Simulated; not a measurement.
Starting structure for the (110) surface of germanium, OH on every dangling bond (bottom of the slab: built like the top, H on every dangling bond, free).

```
CELL_PARAMETERS angstrom
      4.07294     0.00000     0.00000
      0.00000     5.76000     0.00000
      0.00000     0.00000    32.00000
ATOMIC_POSITIONS crystal
  Ge 0.00000 0.00000 0.29172
  Ge 0.50000 0.75000 0.29172
  Ge 0.50000 0.50000 0.35536
  Ge 0.00000 0.25000 0.35536
  Ge 0.00000 0.00000 0.41900
  Ge 0.50000 0.75000 0.41900
  Ge 0.50000 0.50000 0.48264
  Ge 0.00000 0.25000 0.48264
  Ge 0.00000 0.00000 0.54628
  Ge 0.50000 0.75000 0.54628
  Ge 0.50000 0.50000 0.60992
  Ge 0.00000 0.25000 0.60992
  Ge 0.00000 0.00000 0.67356
  Ge 0.50000 0.75000 0.67356
  H  0.00000 0.15737 0.25166
  H  0.50000 0.59263 0.25166
  O  0.00000 0.18644 0.72101
  H  0.00816 0.11315 0.74833
  O  0.50000 0.56356 0.72101
  H  0.50330 0.63693 0.74834
```

Method: PBE (plane waves to 420 eV, PAW).

Model: 20-atom slab, 15.9 Å thick at the start with caps and adatoms, 7x5x1 mesh, Fermi-Dirac 0.025 eV, dipole correction, 2 atoms held, the rest relaxed; symmetry of the start imposed; no spin, no spin-orbit, no U. Held atoms (counted from 1): 7, 8.

Q: Which atoms move most when this structure relaxes, how far, and what energy is gained?

A: the energy falls by 0.85 eV. It is one candidate, not shown to be the stable structure of the face. Moves over a fifth of the largest (Å, atoms counted from 1):

```json
[
 {"atom": "H18", "Δx": "0.59", "Δy": "1.18", "Δz": "-0.95"},
 {"atom": "H20", "Δx": "0.61", "Δy": "-1.18", "Δz": "-0.95"}
]
```

Path of the relaxation:

```tsv
step	E − E_final (eV)	largest force component (eV/Å)
1	0.845	0.789
3	0.684	1.184
6	0.466	0.524
8	0.345	0.313
10	0.258	1.006
12	0.105	0.333
15	0.000	0.063
17	0.000	0.002
```
